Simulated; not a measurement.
Spinel ZnAl2O4 was calculated with PBE-D3(BJ) (plane waves, PAW).

Settings: plane-wave cutoff 520 eV, 8×8×8 k mesh, Fermi–Dirac smearing 0.01 eV, scalar-relativistic PAW data made under PBE.

On both sides of the equilibrium volume: at 9.361 Å³/atom the pressure is 4.16 GPa and the direct gap at Γ 4.162 eV; at 9.743 Å³/atom they are -3.72 GPa and 3.864 eV. The fitted bulk modulus is 197 GPa.

Problem. Work out the volume deformation potential of this gap and its pressure coefficient, in two ways.

Solution. a_V = dE_g/d ln V = (3.864 − 4.162)/ln(9.743/9.361) = -7.45 eV. Since dP = −B d ln V, dE_g/dP = −a_V/B = 38 meV/GPa. Straight from the pressures: (4.162 − 3.864)/(4.16 − (-3.72)) = 38 meV/GPa. At this level and over this range the gap at Γ widens under pressure.

Note: the bulk modulus comes from volumes at which shape and atoms were relaxed.

The program is a first-principles code.
